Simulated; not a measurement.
**Response to strain in CsSnI3**

Consider CsSnI3 in the cubic perovskite structure (space group Pm-3m, No. 221; a = 6.2713 Å). Axes: x, y, z lie along the cube axes.

Strains are applied to the cell and any free atomic positions relax; under stress the whole cell relaxes.

Computed with Kohn–Sham DFT with the PBE functional, run with PAW and 420 eV plane waves, no SOC.

Notes on the quantities. energy relative to the base: free energy F.

| variant | band gap | energy relative to the base | hole mass |
|---|---|---|---|
| base | 0.45 eV | 0 meV/atom | 0.048 mₑ (at R) |
| isotropic strain +3.43 % | 0.83 eV | +19 meV/atom | 0.097 mₑ (at R) |
| uniaxial stress, 0.5 GPa compression along x | 0.40 eV | +0.9 meV/atom | 0.046 mₑ (at R) |
| tensor shear ε_xy = +1.63 % | 0.42 eV | +0.7 meV/atom | 0.048 mₑ (at R) |

Spin-orbit coupling, missing from the scalar runs, can matter with I. Masses are band curvatures over ±0.01 Å⁻¹ around the edge. Beyond what the load breaks, stability against distortions was not tested. Many cubic perovskites are stable only at high temperature; tilts and polar distortions were not tested.
